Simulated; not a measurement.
The parent structure is GaAs in the zinc blende structure (space group F-43m, No. 216; a = 5.746 Å). Axes: x, y, z lie along the cube axes.

Computed with PBE, spin-orbit coupling left out.

For the base:

| Property | Value |
|---|---|
| Shortest interatomic distance | 2.488 Å |
| Smallest direct gap | 0.16 eV |
| Valence-band top at Γ | 0.00, 0.00, 0.00 eV |

It is then changed as follows: a free-standing slab of 4 layers (8 atoms, 2 a layer) is cut normal to [110], with 15 Å of vacuum and the in-plane cell held at bulk.

Task: Predict the new excess energy per area of both faces, shortest interatomic distance, smallest direct gap, valence-band top at Γ and change of the spacing d23 from its bulk value of 2.031 Å.

Result: The excess energy per area of both faces (slab less bulk energy over the cell's area: twice a surface energy) is 1.11 J/m²; the shortest interatomic distance decreases by 0.034 Å, from 2.488 Å to 2.454 Å; the smallest direct gap grows by 1.00 eV to 1.16 eV; the valence-band top at Γ (three highest levels, from the VBM) goes from 0.00, 0.00, 0.00 eV to 0.00, -0.51, -0.70 eV; the change of the spacing d23 from its bulk value of 2.031 Å amounts to +3.4 %.

The excess energy carries the mismatch between the slab's and the bulk's meshes. No phonon test of stability was made. The zero or small gap of GaAs can change with the level of theory.
